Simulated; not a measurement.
## TiS2 under a change: strain tensor (xx, yy, zz, yz, xz, xy) = (−1.02, −0.49, −1.44, +0.05, +0.94, +0.81) %

Start from TiS₂ in the CdI2 type structure (space group P-3m1, No. 164; a = 3.297 Å, c = 5.337 Å; layered, stacked along the Cartesian z axis; relaxed with 0.1 eV smearing). Axes: x lies along a and z along c of the hexagonal cell.

The change: strain tensor (xx, yy, zz, yz, xz, xy) = (−1.02, −0.49, −1.44, +0.05, +0.94, +0.81) %; the atoms relax in the strained cell.

Method: PBEsol-D3(BJ) (PAW, without spin-orbit coupling). k-mesh 20×20×11 (Γ-centred); smearing 0.1 eV (Fermi–Dirac).

| quantity | base | changed | shift |
|---|---|---|---|
| volume per atom | 16.75 Å³ | 16.26 Å³ | -0.49 Å³ |
| energy relative to the base (free energy F) | 0 meV/atom | +4.2 meV/atom | +4.2 meV/atom |
| band gap | zero | zero | – |
| largest internal atomic displacement | – | 0.030 Å | – |
| stress (xx, yy, zz, yz, xz, xy; compression positive) | – | (2.2, 1.5, 2.0, -0.1, -0.6, -0.9) GPa | – |

Final structure:

```
CELL_PARAMETERS angstrom
      3.26356     0.02654     0.03099
     -1.60880     2.82819    -0.01421
      0.05017     0.00240     5.26011
ATOMIC_POSITIONS crystal
  Ti 0.00000 0.00000 0.00000
  S  0.32761 0.66559 0.27372
  S  0.67239 0.33441 0.72628
```

No phonon test of stability was made. The final runs are not spin-polarised. The zero or small gap of TiS2 can change with the level of theory.
